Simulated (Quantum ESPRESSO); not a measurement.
**A self-consistent single point of Zn7Tc (Fm-3m, 8 atoms in the cell) with Quantum ESPRESSO**

Level of theory: PBEsol, PseudoDojo standard norm-conserving (PBESOL) pseudopotentials (plane waves; Quantum ESPRESSO).

Input:

```fortran
&control
 calculation = 'scf'
 prefix = 'zn7tc'
 outdir = './work'
 pseudo_dir = './'
 tprnfor = .true.
 tstress = .true.
/
&system
 ibrav = 2
 celldm(1) = 14.44850580
 nat = 8
 ntyp = 2
 ecutwfc = 85
 occupations = 'smearing'
 smearing = 'fd'
 degauss = 0.0073499
/
&electrons
 conv_thr = 1e-10
 mixing_beta = 0.7
/
ATOMIC_SPECIES
Zn    65.3800  Zn.upf
Tc    97.9072  Tc.upf
ATOMIC_POSITIONS crystal
Zn    0.50000000    0.00000000    0.00000000
Zn    0.50000000    0.00000000    0.50000000
Zn    0.00000000    0.50000000    0.50000000
Zn    0.00000000    0.50000000    0.00000000
Zn    0.50000000    0.50000000    0.00000000
Zn    0.00000000    0.00000000    0.50000000
Zn    0.50000000    0.50000000    0.50000000
Tc    0.00000000    0.00000000    0.00000000
K_POINTS automatic
6 6 6  0 0 0
```

Output (repeated stretches shortened):

```
     G-vector sticks info
     --------------------
     sticks:   dense  smooth     PW     G-vecs:    dense   smooth      PW
     Sum        2431    2431    673                79663    79663   11791

     bravais-lattice index     =            2
     lattice parameter (alat)  =      14.4485  a.u.
     unit-cell volume          =     754.0651 (a.u.)^3
     number of atoms/cell      =            8
     number of atomic types    =            2
     number of electrons       =       155.00
     number of Kohn-Sham states=           94
     kinetic-energy cutoff     =      85.0000  Ry
     charge density cutoff     =     340.0000  Ry
     scf convergence threshold =      1.0E-10
     mixing beta               =       0.7000
     number of iterations used =            8  plain     mixing
     Exchange-correlation= PBESOL
                           (   1   4  10   8   0   0   0)

     crystal axes: (cart. coord. in units of alat)
               a(1) = (  -0.500000   0.000000   0.500000 )
               a(2) = (   0.000000   0.500000   0.500000 )
               a(3) = (  -0.500000   0.500000   0.000000 )

     reciprocal axes: (cart. coord. in units 2 pi/alat)
               b(1) = ( -1.000000 -1.000000  1.000000 )
               b(2) = (  1.000000  1.000000  1.000000 )
               b(3) = ( -1.000000  1.000000 -1.000000 )

     ./Zn.upf
     Pseudo is Norm-conserving + core correction, Zval = 20.0
     Using radial grid of 1312 points,  6 beta functions with:

     ./Tc.upf
     Pseudo is Norm-conserving + core correction, Zval = 15.0
     Using radial grid of 1474 points,  6 beta functions with:

     atomic species   valence    mass     pseudopotential
     Zn               20.00    65.38000     Zn( 1.00)
     Tc               15.00    97.90720     Tc( 1.00)

     48 Sym. Ops., with inversion, found

   Cartesian axes

     site n.     atom                  positions (alat units)
         1        Zn     tau(   1) = (  -0.2500000   0.0000000   0.2500000  )
         2        Zn     tau(   2) = (  -0.5000000   0.2500000   0.2500000  )
         3        Zn     tau(   3) = (  -0.2500000   0.5000000   0.2500000  )
         4        Zn     tau(   4) = (   0.0000000   0.2500000   0.2500000  )
         5        Zn     tau(   5) = (  -0.2500000   0.2500000   0.5000000  )
         6        Zn     tau(   6) = (  -0.2500000   0.2500000   0.0000000  )
         7        Zn     tau(   7) = (  -0.5000000   0.5000000   0.5000000  )
         8        Tc     tau(   8) = (   0.0000000   0.0000000   0.0000000  )

     number of k points=    16  Fermi-Dirac smearing, width (Ry)=  0.0073
                       cart. coord. in units 2pi/alat
        k(    1) = (   0.0000000   0.0000000   0.0000000), wk =   0.0092593
        k(    2) = (  -0.1666667   0.1666667  -0.1666667), wk =   0.0740741
        k(    3) = (  -0.3333333   0.3333333  -0.3333333), wk =   0.0740741
   [... 13 lines left out ...]

     Dense  grid:    79663 G-vectors     FFT dimensions: (  60,  60,  60)

     Initial potential from superposition of free atoms

     starting charge     154.9985, renormalised to     155.0000

     Self-consistent Calculation

     iteration #  1     ecut=    85.00 Ry     beta= 0.70
     Davidson diagonalization with overlap
     ethr =  1.00E-02,  avg # of iterations =  3.0

     total energy              =   -3092.67609848 Ry
     estimated scf accuracy    <       2.56925637 Ry

     iteration #  2     ecut=    85.00 Ry     beta= 0.70
     Davidson diagonalization with overlap
     ethr =  1.66E-03,  avg # of iterations =  4.4

     total energy              =   -3093.18600705 Ry
     estimated scf accuracy    <      18.13649536 Ry

     iteration #  3     ecut=    85.00 Ry     beta= 0.70
     Davidson diagonalization with overlap
     ethr =  1.66E-03,  avg # of iterations =  3.9

     total energy              =   -3094.47055312 Ry
     estimated scf accuracy    <       0.58615941 Ry

   [... 8 blocks of this kind left out ...]

     iteration # 12     ecut=    85.00 Ry     beta= 0.70
     Davidson diagonalization with overlap
     ethr =  7.21E-12,  avg # of iterations =  1.6

     total energy              =   -3094.50863238 Ry
     estimated scf accuracy    <          1.6E-10 Ry

     iteration # 13     ecut=    85.00 Ry     beta= 0.70
     Davidson diagonalization with overlap
     ethr =  1.01E-13,  avg # of iterations =  2.1

     End of self-consistent calculation

          k = 0.0000 0.0000 0.0000 (  9841 PWs)   bands (ev):

  -109.2616-108.9718-108.9697-108.9697-108.9697-108.9686-108.9686 -63.5777
   -63.5777 -63.5777 -63.3227 -63.3227 -63.3227 -63.3169 -63.3109 -63.3109
   -63.3109 -63.2979 -63.2979 -63.2979 -63.2906 -63.2906 -63.2306 -63.2306
   [... 9 lines left out ...]

          k =-0.1667 0.1667-0.1667 (  9952 PWs)   bands (ev):

  -109.2616-108.9717-108.9698-108.9696-108.9696-108.9687-108.9687 -63.5777
   -63.5777 -63.5776 -63.3227 -63.3220 -63.3220 -63.3157 -63.3114 -63.3114
   -63.3109 -63.2991 -63.2975 -63.2975 -63.2911 -63.2911 -63.2308 -63.2303
   [... 9 lines left out ...]

   [... 14 blocks of this kind left out ...]

     the Fermi energy is    17.1647 ev

!    total energy              =   -3094.50863238 Ry
     estimated scf accuracy    <          1.4E-11 Ry
     smearing contrib. (-TS)   =      -0.00489811 Ry
     internal energy E=F+TS    =   -3094.50373427 Ry

     The total energy is F=E-TS. E is the sum of the following terms:
     one-electron contribution =   -1811.53268028 Ry
     hartree contribution      =     967.41613285 Ry
     xc contribution           =    -338.50824387 Ry
     ewald contribution        =   -1911.87894298 Ry

     convergence has been achieved in  13 iterations

     Forces acting on atoms (cartesian axes, Ry/au):

     atom    1 type  1   force =    -0.00000000    0.00000000   -0.00000000
   [... zero for the other atoms too ...]

     Total force =     0.000000     Total SCF correction =     0.000000

          total   stress  (Ry/bohr**3)                   (kbar)     P=      -20.64
  -0.00014028   0.00000000   0.00000000          -20.64        0.00        0.00
   0.00000000  -0.00014028  -0.00000000            0.00      -20.64       -0.00
   0.00000000  -0.00000000  -0.00014028            0.00       -0.00      -20.64

   JOB DONE.
```

The run converged in 13 iterations.

The starting cell comes from a database of computed structures (which also holds hypothetical and non-ambient phases and stackings), without a prior relaxation at this level. Spin polarisation is off.

Cost on one core of a shared machine: roughly 4 min.
